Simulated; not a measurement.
Substrate model: C(100) 2x1 dimer surface, 2 rows of 3 dimers, 6 layers, bottom layer H-capped and fixed, every top atom capped by H; cell 10.1 x 7.5 Å; H removed to leave two bare sites on neighbouring dimers; about 4 Å thick over the host's atoms, 24 atoms held. Method: PBE-D3(BJ) (plane waves to 420 eV, PAW). k mesh 1 x 2 x 1. Some slab states were started with spin and the others were run without it. Slab thickness, cell and mesh are as stated and are not converged limits. Energies are static: no zero-point or thermal part. Each state was relaxed from one prepared geometry.

One GeH4 a cell is brought to C(100)-2x1:H with two bare sites on neighbouring dimers. Relaxed result near the molecule:

```
atom    x (Å)   y (Å)  z (Å)
------  -----  ------  -----
C(1)    2.705   0.628  6.359
H(14)   3.127   0.628  7.373
H(30)   3.088   3.146  7.377
H(46)   3.127   5.659  7.373
C(48)   6.102   0.618  6.351
C(49)   7.745   0.626  6.352
C(50)   5.738   1.885  5.557
H(62)   8.170   0.625  7.366
C(63)   6.101   3.143  6.398
C(64)   7.763   3.144  6.352
C(65)   5.737   4.402  5.558
H(77)   8.214   3.144  7.353
C(78)   6.102  -1.876  6.351
C(80)   5.742  -0.629  5.530
H(93)   5.679   5.699  7.362
Ge(a0)  5.517   3.127  8.314
H(a1)   5.679   0.588  7.362
H(a2)   6.768   3.053  9.218
H(a3)   4.624   1.927  8.686
H(a4)   4.727   4.381  8.737
```

What is the energy change on arrival against the free GeH4 and the slab before, and how much of it is dispersion?

-4.19 eV (negative: bound); the D3 term gives -0.47 eV of it. Bonds to the surface: C(48)-H(a1) 1.10 Å, C(63)-Ge(a0) 2.00 Å. A bond of the molecule or of the site has already stretched, broken or formed on arrival.
